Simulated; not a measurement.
# HgSe (model structure, started from the h-BN type, P6₃/mmc, No. 194, 4 atoms in the cell): enthalpy of formation by level of theory

No measured value is used here.

```tsv
level (code)	value (eV/atom)
PBE	-0.100
PBEsol	-0.100
PBE-D3(BJ)	-0.060
```

Density-functional levels without +SOC have no spin–orbit coupling, which shifts binding energies of heavy elements. PBE, PBEsol, PBE-D3(BJ): an element's reference phase differs from the standard state of thermochemical tables. Each level is taken at its own relaxed cell. The program's density-functional and Hartree–Fock values are scalar-relativistic unless marked +SOC, with PAW data made under PBE.

A model structure was made by putting elements into a prototype or built by hand; it is no filed structure, need not be a known phase, and can be a saddle point held by its symmetry.

The program is a first-principles code.
